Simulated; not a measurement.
Mo vacancy + Se vacancy in monolayer 1H MoSe2

These are PBE, PAW (plane waves to 420 eV) values and carry that method's errors. The supercell holds 48 host sites (4×4×1 repeats of a cell of 3 atoms), with a 3×3×1 Γ-centred k-point sampling for the final energies. Sites at the start: the Mo site; Se 2.54 Å away. Finite-size and sampling errors can reach tenths of an eV here.  Spin–orbit coupling is left out. Each state is the lowest found from its start.

Formation energies E_f are those of the neutral cell. Chemical conditions: Mo-rich (Δμ(Mo) = 0.00 eV, Δμ(Se) = -1.02 eV; only phases computed here count, gases as isolated molecules at 0 K); Se-rich (Δμ(Mo) = -2.05 eV, Δμ(Se) = 0.00 eV; only phases computed here count, gases as isolated molecules at 0 K). Reference phases: Mo: bcc Mo, Se: trigonal Se.

The name describes the start.

```
charge         moment (μB)  point group  largest move off a lattice site (Å)  E_f, Mo-rich (eV)  E_f, Se-rich (eV)  above the lowest spin state (eV)
------  ------------------  -----------  -----------------------------------  -----------------  -----------------  --------------------------------
0                      2.0           Cs                                 0.49               5.59               4.57                              0.00
0       not spin-polarised            –                                 0.70               5.64               4.61                              0.05
```

Point groups are those of the whole cell at tolerances of 0.03 and 0.1 Å ("near" where only the looser one holds); none is given for unsettled states.

All states together cost around 12 core-hours (rough).
